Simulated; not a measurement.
## Pulling apart hcp Lu on a (10-10) plane

A periodic column of 8 atoms of hcp Lu on a (10-10) plane, 12.1 Å high with a cross-section of 19.16 Å², is opened rigidly by δ between two planes (Lu and Lu) that lie 2.02 Å apart in the crystal; no atom relaxes. E is the energy per area over the closed crystal. It reaches 2.10 J/m² at δ = 3.5 Å and 2.224 J/m² at 7 Å, which is taken as W, the work of separation into unrelaxed faces. Rose's binding relation, made for metals, has E = W·[1 - (1 + t)·exp(-t)] with t = δ/λ, so each row gives a t, and t should be a line through zero in δ. At large t a small error in W moves t much: 1 % in W is about 0.05 at t = 3. These are PBE (plane waves to 420 eV, PAW) values and carry that method's errors. All rows share a 12×8×4 k mesh and Fermi-Dirac smearing of 0.1 eV (energies taken to zero smearing), without spin polarisation or spin-orbit coupling.

| δ (Å) | t | E (J/m²) |
|---|---|---|
| 0.30 | 0.35 | 0.107 |
| 0.45 | 0.52 | 0.212 |
| 0.60 | 0.68 | 0.334 |
| 0.80 | 0.91 | 0.514 |
| 1.00 | 1.14 | 0.704 |
| 1.70 | ? | ? |

Problem. Fit t against δ with a straight line, and predict the withheld value at δ = 1.70.

Solution. With u = δ - 0.63, the rows have u = -0.33000, -0.18000, -0.03000, 0.17000, 0.37000. Means: u 0, t 0.720. About the means, the sum of products is 0.34700 and the sum of squares of u is 0.30800; the slope is their ratio. Least squares gives t = 0.720 + 1.127·u. Residuals (row less fit): 0.002, 0.003, -0.006, -0.002, 0.003; standard error 0.005 (degrees of freedom: 3). The slope gives λ = 0.89 Å, and the line's value at δ = 0 is 0.01, where the relation has zero. The relation's largest opening stress is W/(e·λ) = 2.224/(2.718 × 0.89) × 10 = 9 GPa; the steepest step between computed openings has 10 GPa. At the withheld row, u = 1.07000, so t = 0.720 + 1.127 × 1.07000 = 1.926. The calculation gives 2.01, 0.084 above the prediction (5.1 % of the range of t in the table). The row lies outside the fitted rows, so this is an extrapolation.

 Openings of 0.15, 1.3, 2.2 and 2.8 Å were run too and aren't shown. Only series are tabulated where E rises all the way to W of 0.6 J/m² or more and the shown t lie near a line through zero, so the table doesn't show how often the relation holds.

In energy, the predicted t means E = 2.224 × [1 - (1 + 1.93)·exp(-1.93)] = 1.28 J/m², against 1.33 J/m² from the run.

Each row is one calculation, so residuals can be the form's limits or numerical noise.
